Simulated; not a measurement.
Results of r²SCAN+rVV10 (PAW) for ZrO2 (Pca2₁, No. 29).

Numerical settings: plane-wave cutoff 560 eV, 6×8×8 k mesh (along the axes of the cell as run), Fermi–Dirac smearing 0.01 eV, scalar-relativistic PAW data made under PBE.

Computed at the level's own relaxed cell.

Problem. What does this level give for the band gap and direct gap at Γ?

Solution. 
* **band gap**: 4.41 eV (on the SCF k mesh)
* **direct gap at Γ**: 4.94 eV

Spin–orbit coupling is not included.

The program is a code for electronic structure.
